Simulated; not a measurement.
Start of a relaxation of (GaAs)5/(ZnSe)1 zinc blende (110) superlattice on GaAs (the substrate's cell is 0.1 % off cubic on its mesh, so the two in-plane strains differ):

```
CELL_PARAMETERS angstrom
      4.06417     0.00000     0.00000
      0.00000     5.74176     0.00000
      0.00000     0.00000    12.18650
ATOMIC_POSITIONS crystal
  Ga 0.00000 0.00000 0.00000
  As 0.50000 0.25000 0.00000
  Ga 0.50000 0.50000 0.16675
  As 0.00000 0.75000 0.16675
  Ga 0.00000 0.00000 0.33350
  As 0.50000 0.25000 0.33350
  Ga 0.50000 0.50000 0.50025
  As 0.00000 0.75000 0.50025
  Ga 0.00000 0.00000 0.66700
  As 0.50000 0.25000 0.66700
  Zn 0.50000 0.50000 0.83350
  Se 0.00000 0.75000 0.83350
```

Calculation: PBE (plane waves to 420 eV, PAW). No spin–orbit coupling. Its k-point mesh 8×6×3, Fermi–Dirac width 0.01 eV.

Held fixed: cell quantities a, b, angles; free forces relaxed under 0.02 eV/Å.

Task: What does it relax into, and how much energy is released?

Result: The energy falls by 0.079 eV, and the end has space group Pmm2, which the start had and the run cannot lower.

```
CELL_PARAMETERS angstrom
      4.06417     0.00000     0.00000
      0.00000     5.74176     0.00000
      0.00000     0.00000    12.21531
ATOMIC_POSITIONS crystal
  Ga 0.00000 0.00984 0.00620
  As 0.50000 0.25411 0.99867
  Ga 0.50000 0.49293 0.16699
  As 0.00000 0.74342 0.16685
  Ga 0.00000 0.99516 0.33350
  As 0.50000 0.24532 0.33350
  Ga 0.50000 0.49293 0.50000
  As 0.00000 0.74342 0.50014
  Ga 0.00000 0.00984 0.66080
  As 0.50000 0.25411 0.66833
  Zn 0.50000 0.49816 0.83350
  Se 0.00000 0.76077 0.83350
```
